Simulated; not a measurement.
The parent structure is BeSe in the zinc blende structure (space group F-43m, No. 216; a = 5.1777 Å). Axes: x, y, z lie along the cube axes.

Method: PBE, without spin-orbit coupling, earlier PAW set.

Before the change:

| Property | Value |
|---|---|
| Shortest interatomic distance | 2.242 Å |

Modification: the symmetric strain tensor [-0.0079 0.0073 0.0050; 0.0073 -0.0058 -0.0101; 0.0050 -0.0101 0.0114]; the atoms relax in the strained cell.

Question: What happens to the energy relative to the base and shortest interatomic distance?

Answer: The energy increases by 3.6 meV/atom; the shortest interatomic distance decreases by 0.020 Å, from 2.242 Å to 2.222 Å.

Stability against distortions was not tested.
